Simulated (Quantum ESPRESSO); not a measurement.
Output of a Quantum ESPRESSO run (abridged):

```
     Message from routine setup:
     using ibrav=0 with symmetry is DISCOURAGED, use correct ibrav instead
     G-vector sticks info
     --------------------
     sticks:   dense  smooth     PW     G-vecs:    dense   smooth      PW
     Sum        2233    1781    489                79501    56667    8217

     bravais-lattice index     =            0
     lattice parameter (alat)  =      11.8413  a.u.
     unit-cell volume          =    1660.3633 (a.u.)^3
     number of atoms/cell      =           10
     number of atomic types    =            2
     number of electrons       =        92.00
     number of Kohn-Sham states=           55
     kinetic-energy cutoff     =      40.0000  Ry
     charge density cutoff     =     200.0000  Ry
     scf convergence threshold =      1.0E-10
     mixing beta               =       0.7000
     number of iterations used =            8  plain     mixing
     Exchange-correlation= SLA  PW   PSX  PSC
                           (   1   4  10   8   0   0   0)

     crystal axes: (cart. coord. in units of alat)
               a(1) = (   1.000000   0.000000   0.000000 )
               a(2) = (   0.000000   1.000000   0.000000 )
               a(3) = (   0.000000   0.000000   1.000000 )

     reciprocal axes: (cart. coord. in units 2 pi/alat)
               b(1) = (  1.000000  0.000000  0.000000 )
               b(2) = (  0.000000  1.000000  0.000000 )
               b(3) = (  0.000000  0.000000  1.000000 )

     ./cd_pbesol_v1.uspp.F.UPF
     Pseudo is Ultrasoft + core correction, Zval = 12.0
     Using radial grid of  889 points,  6 beta functions with:
     Q(r) pseudized with  6 coefficients,  rinner =    1.000   1.000   1.000
                                                       1.000   1.000

     ./p_pbesol_v1.5.uspp.F.UPF
     Pseudo is Ultrasoft + core correction, Zval =  5.0
     Using radial grid of  903 points,  6 beta functions with:
   [... lines left out ...]
         4        Cd     tau(   4) = (  0.0000000  0.5000000  0.0000000  )
         5        Cd     tau(   5) = (  0.0000000  0.5000000  0.5000000  )
         6        Cd     tau(   6) = (  0.0000000  0.0000000  0.5000000  )
         7        P      tau(   7) = (  0.2500000  0.7500000  0.7500000  )
         8        P      tau(   8) = (  0.7500000  0.7500000  0.2500000  )
         9        P      tau(   9) = (  0.7500000  0.2500000  0.7500000  )
        10        P      tau(  10) = (  0.2500000  0.2500000  0.2500000  )

     number of k points=     4  Methfessel-Paxton smearing, width (Ry)=  0.0073
                       cart. coord. in units 2pi/alat
        k(    1) = (   0.0000000   0.0000000   0.0000000), wk =   0.0740741
        k(    2) = (   0.0000000   0.0000000   0.3333333), wk =   0.4444444
        k(    3) = (   0.0000000   0.3333333   0.3333333), wk =   0.8888889
        k(    4) = (   0.3333333   0.3333333   0.3333333), wk =   0.5925926

     Dense  grid:    79501 G-vectors     FFT dimensions: (  54,  54,  54)

     Smooth grid:    56667 G-vectors     FFT dimensions: (  48,  48,  48)

     Initial potential from superposition of free atoms

     starting charge      88.9992, renormalised to      92.0000

     negative rho (up, down):  1.232E-01 0.000E+00
     Self-consistent Calculation

     iteration #  1     ecut=    40.00 Ry     beta= 0.70
     Davidson diagonalization with overlap

---- Real-time Memory Report at c_bands before calling an iterative solver
           298 MiB given to the printing process from OS
            99 MiB allocation reported by mallinfo(arena+hblkhd)
------------------
     ethr =  1.00E-02,  avg # of iterations =  2.8

     negative rho (up, down):  1.158E-01 0.000E+00

     total energy              =    -748.14099861 Ry
     estimated scf accuracy    <       1.09328208 Ry

     iteration #  2     ecut=    40.00 Ry     beta= 0.70
     Davidson diagonalization with overlap

---- Real-time Memory Report at c_bands before calling an iterative solver
           360 MiB given to the printing process from OS
           124 MiB allocation reported by mallinfo(arena+hblkhd)
------------------
     ethr =  1.19E-03,  avg # of iterations =  2.2

     negative rho (up, down):  1.203E-01 0.000E+00

     total energy              =    -748.52966433 Ry
   [... lines left out ...]
     estimated scf accuracy    <       0.00676390 Ry

   [... 6 blocks of this kind left out ...]

     iteration # 10     ecut=    40.00 Ry     beta= 0.70
     Davidson diagonalization with overlap

---- Real-time Memory Report at c_bands before calling an iterative solver
           379 MiB given to the printing process from OS
           144 MiB allocation reported by mallinfo(arena+hblkhd)
------------------
     ethr =  2.14E-12,  avg # of iterations =  5.8

     negative rho (up, down):  1.220E-01 0.000E+00

     total energy              =    -748.69541550 Ry
     estimated scf accuracy    <          1.5E-10 Ry

     iteration # 11     ecut=    40.00 Ry     beta= 0.70
     Davidson diagonalization with overlap

---- Real-time Memory Report at c_bands before calling an iterative solver
           380 MiB given to the printing process from OS
           146 MiB allocation reported by mallinfo(arena+hblkhd)
------------------
     ethr =  1.66E-13,  avg # of iterations =  5.2

     negative rho (up, down):  1.220E-01 0.000E+00
     End of self-consistent calculation

          k = 0.0000 0.0000 0.0000 (  7123 PWs)   bands (ev):

    -3.9387  -3.3959  -3.3959  -3.3959  -2.0292  -2.0043  -2.0043  -1.9399
    -1.9399  -1.9399  -1.9104  -1.9104  -1.5283  -1.4668  -1.4668  -1.4668
    -1.3346  -1.3346  -1.3346  -1.3230  -1.2020  -1.2020  -1.2020  -1.1788
    -1.1788  -1.1788  -1.0705  -1.0705  -0.9810  -0.9810  -0.7808  -0.5516
    -0.5516  -0.5516   1.8398   1.8398   4.1784   4.1784   4.1784   4.5122
     5.4014   5.4014   5.4014   6.3635   6.9733   6.9733   7.3045   7.3045
     7.3045   8.3598   8.3598   8.3598  10.9099  10.9099  10.9099

     occupation numbers
     1.0000   1.0000   1.0000   1.0000   1.0000   1.0000   1.0000   1.0000
     1.0000   1.0000   1.0000   1.0000   1.0000   1.0000   1.0000   1.0000
     1.0000   1.0000   1.0000   1.0000   1.0000   1.0000   1.0000   1.0000
     1.0000   1.0000   1.0000   1.0000   1.0000   1.0000   1.0000   1.0000
     1.0000   1.0000   1.0000   1.0000   1.0000   1.0000   1.0000   1.0000
     1.0000   1.0000   1.0000   1.0000   1.0157   1.0157  -0.0257  -0.0257
    -0.0257  -0.0000  -0.0000  -0.0000  -0.0000  -0.0000  -0.0000

          k = 0.0000 0.0000 0.3333 (  7076 PWs)   bands (ev):

    -3.7702  -3.4935  -3.3811  -3.3811  -2.0051  -2.0026  -1.9645  -1.9255
    -1.8362  -1.8362  -1.7617  -1.6861  -1.6066  -1.6066  -1.4575  -1.4465
    -1.3829  -1.3829  -1.3585  -1.3243  -1.2586  -1.2352  -1.2352  -1.2279
    -1.2279  -1.1946  -1.1782  -1.1037  -1.0976  -1.0621  -0.9697  -0.9049
    -0.3575  -0.3575   2.1288   2.6994   3.0905   4.0706   4.0706   4.2009
     4.7716   5.4466   5.4466   5.5471   6.6081   6.6081   7.9423   8.5790
     8.7362   8.8739   9.7181   9.7674   9.7674  11.6572  11.7564

     occupation numbers
     1.0000   1.0000   1.0000   1.0000   1.0000   1.0000   1.0000   1.0000
     1.0000   1.0000   1.0000   1.0000   1.0000   1.0000   1.0000   1.0000
     1.0000   1.0000   1.0000   1.0000   1.0000   1.0000   1.0000   1.0000
     1.0000   1.0000   1.0000   1.0000   1.0000   1.0000   1.0000   1.0000
     1.0000   1.0000   1.0000   1.0000   1.0000   1.0000   1.0000   1.0000
   [... lines left out ...]
    -0.0000  -0.0000  -0.0000  -0.0000  -0.0000  -0.0000  -0.0000

   [... 2 blocks of this kind left out ...]

     the Fermi energy is     7.1501 ev

!    total energy              =    -748.69541550 Ry
     estimated scf accuracy    <          3.5E-12 Ry
     smearing contrib. (-TS)   =       0.00047555 Ry
     internal energy E=F+TS    =    -748.69589105 Ry

     The total energy is F=E-TS. E is the sum of the following terms:
     one-electron contribution =    -224.53681624 Ry
     hartree contribution      =     185.25788364 Ry
     xc contribution           =    -257.39516804 Ry
     ewald contribution        =    -452.02179041 Ry

     convergence has been achieved in  11 iterations

     negative rho (up, down):  1.220E-01 0.000E+00

     Forces acting on atoms (cartesian axes, Ry/au):

     atom    1 type  1   force =     0.00000000    0.00000000    0.00000000
   [... zero for the other atoms too ...]

     Total force =     0.000000     Total SCF correction =     0.000000

     negative rho (up, down):  1.220E-01 0.000E+00
          total   stress  (Ry/bohr**3)                   (kbar)     P=      -32.07
  -0.00021804   0.00000000   0.00000000          -32.07        0.00        0.00
   0.00000000  -0.00021804   0.00000000            0.00      -32.07        0.00
   0.00000000   0.00000000  -0.00021804            0.00        0.00      -32.07

   JOB DONE.
```

What input produced this log?

Other spellings and defaults could give the same log, and not every line can be read from it. The input that was run (DFT, PBEsol, plane waves, GBRV 1.5 ultrasoft (PBESOL) pseudopotentials):

```fortran
&control
   calculation = 'scf'
   prefix = 'Cd3P2'
   outdir = './tmp/'
   pseudo_dir = './'
   verbosity = 'high'
   tprnfor = .true.
   tstress = .true.
/
&system
   ibrav = 0
   nat = 10
   ntyp = 2
   ecutwfc = 40
   ecutrho = 200
   occupations = 'smearing'
   smearing = 'methfessel-paxton'
   degauss = 0.0073499
/
&electrons
   conv_thr = 1.0d-10
/
ATOMIC_SPECIES
Cd   112.4140  cd_pbesol_v1.uspp.F.UPF
P     30.9738  p_pbesol_v1.5.uspp.F.UPF
CELL_PARAMETERS angstrom
   6.266170000     0.000000000     0.000000000
   0.000000000     6.266170000     0.000000000
   0.000000000     0.000000000     6.266170000
ATOMIC_POSITIONS crystal
Cd    0.500000000    0.000000000    0.500000000
Cd    0.500000000    0.000000000    0.000000000
Cd    0.500000000    0.500000000    0.000000000
Cd    0.000000000    0.500000000    0.000000000
Cd    0.000000000    0.500000000    0.500000000
Cd    0.000000000    0.000000000    0.500000000
P     0.250000000    0.750000000    0.750000000
P     0.750000000    0.750000000    0.250000000
P     0.750000000    0.250000000    0.750000000
P     0.250000000    0.250000000    0.250000000
K_POINTS automatic
3 3 3  0 0 0
```

The starting cell comes from a database of computed structures (which also holds hypothetical and non-ambient phases and stackings), without a prior relaxation at this level. With a pressure of about -3 GPa the cell is away from its equilibrium volume at this level.
